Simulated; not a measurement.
Take an 18-atom supercell of GeO$_{2}$ (space group P3_121, No. 152; a = 4.991 Å, c = 5.692 Å) at its relaxed geometry as the base.

Calculations: PBEsol, scalar-relativistic without spin-orbit coupling.

One neutral defect a cell, atoms relaxed at fixed cell.

One change was made to it. Results:

```json
[
 {"quantity": "gap of the supercell", "base": "3.36 eV", "after": "3.56 eV"},
 {"quantity": "pressure", "base": "0.0 GPa", "after": "-0.5 GPa"},
 {"quantity": "largest displacement of a host atom from its site in the perfect cell", "base": "–", "after": "0.25 Å"},
 {"quantity": "total moment of the cell", "base": "–", "after": "0.0 μB"}
]
```

### Question
Which of these changes matches the shifts?
A. H interstitial (started 2.00 Å from the nearest host atom)
B. Zn on a Ge site
C. Si on a Ge site

### Answer
C, Si on a Ge site. For comparison, the gap of the supercell in the other runs: H interstitial (started 2.00 Å from the nearest host atom) gives zero; Zn on a Ge site gives zero.

The magnetic state is the one reached from the starting moments; the real material's order can differ, and small cells can't hold many antiferromagnetic ones. The cell is small, so the values are those of an ordered compound at a high defect concentration; dilute-limit values will differ. The mesh was chosen for an insulator and is coarse for the gapless case. Seeded moments were not kept for Si on a Ge site and H interstitial (started 2.00 Å from the nearest host atom). Gaps under 0.05 eV, about the width of the smearing, are given as zero.
